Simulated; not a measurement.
This concerns the formation energy of LiTaO3 (R3c) from the elements. Reaction: Ta (bcc) + Li (bcc) + 3/2 O2 (gas) → LiTaO3 (R3c). Negative: the products are lower in energy. The value is per atom of the solid.

LiTaO3 (R3c), 10 atoms in the cell, k-point mesh 8×8×8 on the run's own vectors.
```
CELL_PARAMETERS angstrom
     -2.59535     4.49528     0.00000
     -5.19070     0.00000     0.00000
     -2.59535     1.49843     4.63812
ATOMIC_POSITIONS crystal
  Li 0.71830 0.71830 0.84510
  Li 0.21830 0.21830 0.34510
  Ta 0.00035 0.00035 0.99896
  Ta 0.50035 0.50035 0.49896
  O  0.77362 0.13810 0.70683
  O  0.13810 0.38145 0.70683
  O  0.38145 0.77362 0.70683
  O  0.63810 0.27362 0.20683
  O  0.88145 0.63810 0.20683
  O  0.27362 0.88145 0.20683
```

Ta (bcc, Im-3m), 1 atom in the cell, k-point mesh 26×26×26 on the run's own vectors. Conventional cell: a = b = c = 3.3206 Å, α = β = γ = 90.00°.

Li (bcc, Im-3m), 1 atom in the cell, k-point mesh 24×24×24 on the run's own vectors. Conventional cell: a = 3.437 Å, b = 3.437 Å, c = 3.437 Å, α = 90.00°, β = 90.00°, γ = 90.00°.

An isolated O2 molecule (triplet) in a box of 11 × 11 × 13 Å.

Computed with an electronic-structure code (plane waves, PAW), its PAW set soft_1, cutoff 420 eV. The structures are at rest with PBE; other levels are single points on them. HSE06 runs on coarser k-point meshes, mended by the PBE difference between the two meshes. Some cells are metallic or hold partly filled levels, where a hybrid on a coarse mesh is less sure. Neutral cells; Fermi-Dirac smearing of at most 0.10 eV in the solids, energies taken to zero width. The lattices are those relaxed with PBE, so at other levels the solids can be strained, which adds to the spread. A dispersion term (D3(BJ), or D4 for r2SCAN) was computed beside these levels and is taken off wherever the name lacks it. Space groups of crystals are read within 0.01 Å. Static lattices, no vibrational contributions. Cells are local rest points, mostly with their start's symmetry. Spin-orbit coupling is left out.

Problem. What is the computed value (PBE)?

Solution. -2.71 eV/atom, for Ta (bcc) + Li (bcc) + 3/2 O2 (gas) → LiTaO3 (R3c).

Problem. List the value at the remaining levels and say how far they part.

Solution. 
```json
[
 {"Functional": "HSE06", "value (eV/atom)": "-2.81", "less PBE": "-0.10"}
]
```

The levels shown span 0.10 eV/atom, from HSE06 (-2.81) to PBE (-2.71).

The program is a code for electronic structure.
